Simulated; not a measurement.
Band structure of a (100) slab of Te2Pt (cut from a parent of space group no. 164; 6 atoms in the cell).

```xyz
6
Lattice="4.0470 0.0000 0.0000 0.0000 5.4784 0.0000 0.0000 0.0000 15.8413" Properties=species:S:1:pos:R:3 pbc="T T T"
Te     1.0851     4.1078     6.1539
Te     3.1089     1.3778     4.9916
Te     3.0448     4.1017     9.6285
Te     1.0191     1.3349     8.5530
Pt     3.1139     0.0323     7.3423
Pt     0.9715     0.0024    10.8546
```

Method of the run: PBE, PAW files (plane waves).

Settings: kpoints.mp_grid.grid = 4 3 1; hamiltonian.xc = pbe; hamiltonian.pseudopotentials = {kind: paw} (the program's default PAW files); scf.occupations.method = fermi_dirac; scf.occupations.width = 0.05 eV; kpoints.band_path.npoints = 8.

The starting cell comes from a database of computed structures (which also holds hypothetical and non-ambient phases and stackings), without a prior relaxation at this level. The slab is cut from that crystal, and its faces are unrelaxed. Its atoms were displaced at random. Spin-orbit coupling is off. Spin polarisation is off. The two faces of this cut differ, and no dipole correction was used.

Levels in eV from the Fermi level, bands 47 to 54:
| point | 47 | 48 | 49 | 50 | 51 | 52 | 53 | 54 |
|---|---|---|---|---|---|---|---|---|
| Γ | -1.56 | -1.13 | 0.00 | 0.31 | 0.96 | 1.10 | 1.33 | 1.60 |
| X | -1.71 | -1.55 | -1.04 | -0.99 | -0.74 | 0.16 | 1.10 | 1.36 |
| S | -1.69 | -1.42 | -1.02 | -0.49 | 0.04 | 0.61 | 1.20 | 1.76 |
| Y | -1.09 | -0.71 | 0.10 | 0.22 | 0.34 | 0.53 | 1.07 | 1.52 |

Bands cross the Fermi level along this path, so the cell is metallic at this level.

Keys are those of the program.
